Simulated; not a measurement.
Cubic perovskite PbTiO3 (cubic high-temperature phase) was calculated with PBEsol+SOC (PAW).

Run with plane-wave cutoff 520 eV, 8×8×8 k mesh, Fermi–Dirac smearing 0.01 eV, PAW data made under PBE.

Response to compression and expansion:

| V (Å³/atom) | P (GPa) | direct gap at Γ (eV) | smallest gap on the k mesh (eV) |
|---|---|---|---|
| 11.314 | 13.51 | 2.702 | 1.423 |
| 11.555 | 8.51 | 2.669 | 1.465 |
| 11.795 | 4.02 | 2.634 | 1.501 |
| 12.036 | 0.00 | 2.598 | 1.532 |
| 12.277 | -3.61 | 2.561 | 1.560 |
| 12.518 | -6.84 | 2.523 | 1.584 |
| 12.758 | -9.73 | 2.485 | 1.604 |

The fundamental gap (1.53 eV at the equilibrium volume, with added k points) lies elsewhere than Γ–Γ.

Note: the relaxation could not lower the start's symmetry, so the cell can be a saddle point above a distorted one.
